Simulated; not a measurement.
Take ZrO$_{2}$ in the fluorite structure (space group Fm-3m, No. 225; a = 5.0893 Å) as the base.

The values are results of plane-wave PAW DFT at the r2SCAN level (unnamed code 500 eV), no spin-orbit coupling, not measurements.

Before the change:

The valley order is Γ 3.89 eV; X along ⟨100⟩ 4.29 eV; a point along ⟨110⟩, about 0.8 Å⁻¹ from Γ 4.29 eV; L along ⟨111⟩ 4.50 eV and the density is 6.21 g/cm³.

The change: cell and atoms relaxed at a pressure of 9 GPa.

What happens to the hole mass, valley order and density?

The hole mass along k (at X) stays at 0.28 mₑ; the valley order (the lowest conduction-band minima on the path, energy above the VBM, named in the base's zone) goes from Γ 3.89 eV; X along ⟨100⟩ 4.29 eV; a point along ⟨110⟩, about 0.8 Å⁻¹ from Γ 4.29 eV; L along ⟨111⟩ 4.50 eV to Γ 3.99 eV; a point along ⟨110⟩, about 0.8 Å⁻¹ from Γ 4.41 eV; X along ⟨100⟩ 4.42 eV; L along ⟨111⟩ 4.64 eV; the density rises by 0.21 g/cm³ (6.21 g/cm³ → 6.42 g/cm³).

The levels and masses belong to the bands next to the band gap. Load acts through the strain it causes; cell and atoms are relaxed under it. Masses are band curvatures over ±0.01 Å⁻¹ around the edge. Along k means along the line from Γ to the band edge. X and the point along ⟨110⟩ are nearly level both before and after, so little hangs on which of the two comes first. Stability against distortions was not tested. No other phases were tried under pressure. This is not the structure that ZrO2 has at room temperature and ambient pressure.
